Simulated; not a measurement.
Levels about the gap of amorphous alumina (Al₉₆O₁₄₄) (240 atoms in a cell of 2675 Å³, 3.04 g/cm³; zone centre alone, so wide bands show as single levels with stretches between that a denser mesh fills), at the geometry that PBE relaxed, where it gives 0.0 GPa on a denser mesh. The participation number counts the atoms over which a state spreads; weights are charges in smoothed Voronoi cells. The levels come from a single point, so bond lengths are those of that geometry. Method of the levels: PBE, scalar-relativistic without spin-orbit coupling. Sampling: the zone centre alone; Fermi-Dirac width 0.02 eV; no spin polarisation. At PBE the levels at the filled edge of the gap are localised (band-tail or defect states), and the nearest spread-out levels lie 4.1 eV apart at the zone centre.

The cell was made by melting and quenching with the CHGNet potential and then relaxed with DFT. O atoms were pushed apart under 1.9 Å during the dynamics, to hinder bonds among them. The hot cell started wider than the set density and was brought back towards it in steps. It is the lowest in DFT energy of 8 quenches. It is a model cell: composition and starting density were chosen by hand, and all elements were melted together. No dispersion term was used. Its density started from a set value of 2.99 and ended at 3.04 g/cm³. The quench (nominally 380 K/ps over its main leg) was far faster than any real one, so the model tends to hold more defects than a real film. Values belong to this one cell and scatter from quench to quench. Volume and shape were free in the relaxation.

| E - E(highest filled), eV | filling | participation number | largest on | weight O | weight Al |
|---|---|---|---|---|---|
| -0.67 | filled | 9.7 | O, 2 neighbours | 0.94 | 0.06 |
| -0.65 | filled | 4.0 | O, 2 neighbours | 0.93 | 0.07 |
| -0.60 | filled | 6.5 | O, 2 neighbours | 0.94 | 0.06 |
| -0.50 | filled | 5.4 | O, 2 neighbours | 0.95 | 0.05 |
| -0.46 | filled | 5.3 | O, 3 neighbours | 0.96 | 0.04 |
| -0.08 | filled | 2.3 | O, 2 neighbours | 0.94 | 0.06 |
| 0.00 | filled | 2.0 | O, 2 neighbours | 0.95 | 0.05 |
| 2.78 | empty | 191.9 | Al, 4 neighbours | 0.59 | 0.41 |
| 3.93 | empty | 61.5 | Al, 4 neighbours | 0.61 | 0.39 |
| 4.10 | empty | 102.1 | Al, 5 neighbours | 0.62 | 0.38 |
| 4.12 | empty | 103.3 | Al, 5 neighbours | 0.62 | 0.38 |
| 4.28 | empty | 122.8 | Al, 5 neighbours | 0.62 | 0.38 |
| 4.37 | empty | 126.8 | Al, 5 neighbours | 0.62 | 0.38 |
| 4.42 | empty | 126.9 | Al, 4 neighbours | 0.63 | 0.37 |

Most localised among these is the filled level at +0.00 eV, on a O atom, which has 2 neighbours (Al 1.70 Å, Al 1.78 Å).
